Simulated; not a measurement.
## (ZnSe)6/(CdSe)2 wurtzite (10-10) superlattice on CdSe (ZnSe held in this type, which need not be the stable form)

A (10-10) superlattice of 6 layers of ZnSe and 2 of CdSe (both in the wurtzite type), in-plane lattice that of CdSe; the cell holds Zn12Se16Cd4 (ZnSe held in this type, which need not be the stable form).

Method: PBE (plane waves to 420 eV, PAW). No spin–orbit coupling; PBE gaps are too small against experiment. Its k-point mesh 6×4×1, Fermi–Dirac width 0.01 eV.

| Item | Value |
|---|---|
| period | 27.51 Å |
| in-plane lattice vector | 4.383 Å |
| strain of bulk ZnSe held on this lattice, in plane and along the normal | +8.29 and +7.64 %, then -5.21 % |
| PBE gap of the superlattice over the mesh and listed points off it | 0.47 eV |

```xyz
32
Lattice="4.3832 0.0000 0.0000 0.0000 7.1544 0.0000 0.0000 0.0000 27.5068" Properties=species:S:1:pos:R:3 pbc="T T T"
Zn     0.0000     0.0399    -0.0297
Se     0.0000     2.6275     0.1128
Zn     2.1916     3.5676     1.1138
Se     2.1916     6.2093     0.9566
Zn     2.1916    -0.0153     3.2669
Se     2.1916     2.6313     3.4177
Zn     0.0000     3.5641     4.4314
Se     0.0000     6.2102     4.2899
Zn     0.0000    -0.0096     6.5972
Se     0.0000     2.6347     6.7380
Zn     2.1916     3.5681     7.7535
Se     2.1916     6.2130     7.6151
Zn     2.1916    -0.0092     9.9221
Se     2.1916     2.6357    10.0606
Zn     0.0000     3.5677    11.0785
Se     0.0000     6.2120    10.9376
Zn     0.0000    -0.0131    13.2442
Se     0.0000     2.6330    13.3857
Zn     2.1916     3.5619    14.4087
Se     2.1916     6.2085    14.2579
Zn     2.1916    -0.0096    16.5618
Se     2.1916     2.6321    16.7191
Zn     0.0000     3.6171    17.7053
Se     0.0000     6.2047    17.5628
Cd     0.0000     0.0712    20.0480
Se     0.0000     2.7826    20.0428
Cd     2.1916     3.6760    21.3111
Se     2.1916     6.3677    21.3427
Cd     2.1916     0.0988    23.8713
Se     2.1916     2.7905    23.8397
Cd     0.0000     3.6485    25.1344
Se     0.0000     6.3598    25.1396
```
